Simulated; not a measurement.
F on an anion site across 5 hosts. All values below come from PBE, PAW (plane waves to 420 eV). Charged cells are image-corrected; levels hold to tenths of an eV, spin–orbit coupling is left out, only levels at least 0.1 eV inside the gap count (those within 0.2 eV of an edge may still be shallow), and each defect is the lowest state found from one start.

| host | site at the start | sites, k-points | gap (eV) | localised charge states | levels above the VBM (eV) |
|---|---|---|---|---|---|
| 3C silicon carbide | the C site | 64, 2×2×2 shifted | 1.37 | +3, +2, +1 | (+3/+2) 0.40; (+2/+1) 0.81 |
| 4H silicon carbide | the C(k) site | 96, 2×2×2 shifted | 2.23 | +3, +2, +1 | (+3/+2) 0.51; (+2/+1) 0.60 |
| monoclinic HfO2 | the O(1,3-fold) site | 96, 2×2×2 shifted | 4.04 | +1 | none; +1 throughout |
| corundum | the O site | 120, 2×2×2 Γ-centred | 5.85 | +1 | none; +1 throughout |
| rock-salt MgO | the O site | 64, 2×2×2 shifted | 4.46 | +1 | none; +1 throughout |

The lowest level as a share of the gap: 4H silicon carbide: 0.51 / 2.23 = 0.23; 3C silicon carbide: 0.40 / 1.37 = 0.29. These shares are too close to rank the two carbides, and the narrow range of +2 in 4H silicon carbide isn't resolved either: the potential alignment is doubtful in the 3C cell, and the strain around the defect reaches the edge of the 4H cell. No level in monoclinic HfO2, corundum, rock-salt MgO.
